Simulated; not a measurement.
Starting structure for Cl on the 1x1 (100) surface of rock-salt ZrC (cut with top plane C + Zr), one in a 2x2 cell, started at the site 'hollow C-C-Zr-Zr'.

Host crystal: rock-salt ZrC, a metal or without a clear band gap (PBE).

```xyz
33
Lattice="6.6594 0.0000 0.0000 0.0000 6.6594 0.0000 0.0000 0.0000 26.5000" Properties=species:S:1:pos:R:3 pbc="T T T"
C      0.0000     0.0000     9.7301
C      0.0000     3.3297     9.7301
C      3.3297     0.0000     9.7301
C      3.3297     3.3297     9.7301
Zr     1.6648     1.6648     9.8094
Zr     1.6648     4.9945     9.8094
Zr     4.9945     1.6648     9.8094
Zr     4.9945     4.9945     9.8094
C      1.6648     1.6648    12.0642
C      1.6648     4.9945    12.0642
C      4.9945     1.6648    12.0642
C      4.9945     4.9945    12.0642
Zr     0.0000     0.0000    12.0905
Zr     0.0000     3.3297    12.0905
Zr     3.3297     0.0000    12.0905
Zr     3.3297     3.3297    12.0905
C      0.0000     0.0000    14.4358
C      0.0000     3.3297    14.4358
C      3.3297     0.0000    14.4358
C      3.3297     3.3297    14.4358
Zr     1.6648     1.6648    14.4095
Zr     1.6648     4.9945    14.4095
Zr     4.9945     1.6648    14.4095
Zr     4.9945     4.9945    14.4095
C      1.6648     1.6648    16.7699
C      1.6648     4.9945    16.7699
C      4.9945     1.6648    16.7699
C      4.9945     4.9945    16.7699
Zr     0.0000     0.0000    16.6906
Zr     0.0000     3.3297    16.6906
Zr     3.3297     0.0000    16.6906
Zr     3.3297     3.3297    16.6906
Cl     0.0000     1.6648    18.9899
```

All values below come from PBE (plane waves to 420 eV, PAW).

Model: 33-atom slab, 7.0 Å thick at the start under the adsorbate (thin: gaps and levels are the slab's own), 4x4x1 mesh, Fermi-Dirac 0.1 eV, dipole correction, 16 atoms held, the rest relaxed; start symmetry kept, larger cells not searched; no spin, no spin-orbit, no U, no dispersion correction. Held atoms (counted from 1): 1, 2, 3, 4, 5, 6, 7, 8, 9, 10, 11, 12, 13, 14, 15, 16.

Task: Which atoms move most when this structure relaxes, how far, and what energy is gained?

Result: the energy falls by 0.47 eV. At the end it is bonded to 2 Zr. In PBE this state lies 0.04 eV over the lowest of the starts that converged ('bridge C-Zr (span 2.4 Å)'). Moves over a fifth of the largest (Å, atoms counted from 1):

| atom | Δx | Δy | Δz |
|---|---|---|---|
| C25 | 0.11 | 0.00 | -0.11 |
| C27 | -0.11 | 0.00 | -0.11 |
| Zr29 | 0.00 | 0.01 | 0.13 |
| Zr30 | 0.00 | -0.01 | 0.13 |
| C26 | -0.04 | 0.00 | 0.00 |
| C28 | 0.04 | 0.00 | 0.00 |

Path of the relaxation:

```json
[
 {"step": "1", "E − E_final (eV)": "0.472", "largest force component (eV/Å)": "1.526"},
 {"step": "2", "E − E_final (eV)": "0.264", "largest force component (eV/Å)": "1.131"},
 {"step": "3", "E − E_final (eV)": "0.014", "largest force component (eV/Å)": "0.223"},
 {"step": "5", "E − E_final (eV)": "0.000", "largest force component (eV/Å)": "0.057"},
 {"step": "6", "E − E_final (eV)": "0.000", "largest force component (eV/Å)": "0.030"}
]
```
